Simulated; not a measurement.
Surface energy of the (110) surface of Ti3AlC in its 1x1 cell (cut with top plane Al + C + Ti, bottom plane 2 Ti), outermost plane spacing 1.48 Å in the ideal cut, worked from total energies, which count from the potentials' own zero.

Level of theory: RPBE, at the PBE geometry (plane waves to 420 eV, PAW).

Set-up: 20 atoms, C4Al4Ti12, 10.3 Å thick at the start (thin: gaps and levels are the slab's own); mesh 9x7x1; 0.1 eV smearing; dipole correction on; single point; on the structure that PBE left under its start's symmetry; no spin, no spin-orbit, no U.

| quantity | value |
|---|---|
| slab, C4Al4Ti12 | -33223.4868 eV |
| bulk cell, CAlTi3, on the slab's in-plane mesh | -8307.7192 eV |
| area of one face | 24.698 Å² |

Q: What surface energy follows, as the mean over the slab's two faces?

A: the slab holds N = 4 bulk cells, so E(slab) − N·E(bulk) = 7.390 eV. Divided by 2A = 49.40 Å² this is 149.6 meV/Å², and with 1 eV/Å² = 16.02 J/m², γ = 2.40 J/m².
